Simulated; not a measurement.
Start of a relaxation of (MgS)1/(ZnSe)15 zinc blende (001) superlattice on Ge (MgS held in this type, which need not be the stable form):

```
CELL_PARAMETERS angstrom
      4.07765     0.00000     0.00000
      0.00000     4.07765     0.00000
      0.00000     0.00000    45.69970
ATOMIC_POSITIONS crystal
  Mg 0.00000 0.00000 0.00000
  S  0.50000 0.00000 0.03090
  Zn 0.50000 0.50000 0.06199
  Se 0.00000 0.50000 0.09326
  Zn 0.00000 0.00000 0.12454
  Se 0.50000 0.00000 0.15581
  Zn 0.50000 0.50000 0.18708
  Se 0.00000 0.50000 0.21836
  Zn 0.00000 0.00000 0.24963
  Se 0.50000 0.00000 0.28090
  Zn 0.50000 0.50000 0.31217
  Se 0.00000 0.50000 0.34345
  Zn 0.00000 0.00000 0.37472
  Se 0.50000 0.00000 0.40599
  Zn 0.50000 0.50000 0.43727
  Se 0.00000 0.50000 0.46854
  Zn 0.00000 0.00000 0.49981
  Se 0.50000 0.00000 0.53109
  Zn 0.50000 0.50000 0.56236
  Se 0.00000 0.50000 0.59363
  Zn 0.00000 0.00000 0.62491
  Se 0.50000 0.00000 0.65618
  Zn 0.50000 0.50000 0.68745
  Se 0.00000 0.50000 0.71873
  Zn 0.00000 0.00000 0.75000
  Se 0.50000 0.00000 0.78127
  Zn 0.50000 0.50000 0.81255
  Se 0.00000 0.50000 0.84382
  Zn 0.00000 0.00000 0.87509
  Se 0.50000 0.00000 0.90637
  Zn 0.50000 0.50000 0.93764
  Se 0.00000 0.50000 0.96891
```

The numbers are results of PBE (plane waves to 420 eV, PAW), not measurements. Scalar-relativistic, without spin–orbit coupling. Its k-point mesh 6×6×1, Fermi–Dirac width 0.01 eV.

Held fixed: cell quantities a, b, angles; free forces relaxed under 0.02 eV/Å.

### Question
What does it relax into, and how much energy is released?

### Answer
The energy falls by 0.098 eV, and the end has space group Pmm2, which the start had and the run cannot lower.

```
CELL_PARAMETERS angstrom
      4.07765     0.00000     0.00000
      0.00000     4.07765     0.00000
      0.00000     0.00000    45.50787
ATOMIC_POSITIONS crystal
  Mg 0.00000 0.00000 0.00308
  S  0.50000 0.00000 0.03387
  Zn 0.50000 0.50000 0.06191
  Se 0.00000 0.50000 0.09313
  Zn 0.00000 0.00000 0.12434
  Se 0.50000 0.00000 0.15559
  Zn 0.50000 0.50000 0.18689
  Se 0.00000 0.50000 0.21814
  Zn 0.00000 0.00000 0.24943
  Se 0.50000 0.00000 0.28069
  Zn 0.50000 0.50000 0.31198
  Se 0.00000 0.50000 0.34323
  Zn 0.00000 0.00000 0.37453
  Se 0.50000 0.00000 0.40578
  Zn 0.50000 0.50000 0.43708
  Se 0.00000 0.50000 0.46833
  Zn 0.00000 0.00000 0.49962
  Se 0.50000 0.00000 0.53087
  Zn 0.50000 0.50000 0.56217
  Se 0.00000 0.50000 0.59342
  Zn 0.00000 0.00000 0.62471
  Se 0.50000 0.00000 0.65596
  Zn 0.50000 0.50000 0.68726
  Se 0.00000 0.50000 0.71851
  Zn 0.00000 0.00000 0.74980
  Se 0.50000 0.00000 0.78105
  Zn 0.50000 0.50000 0.81235
  Se 0.00000 0.50000 0.84360
  Zn 0.00000 0.00000 0.87489
  Se 0.50000 0.00000 0.90612
  Zn 0.50000 0.50000 0.93744
  Se 0.00000 0.50000 0.96866
```
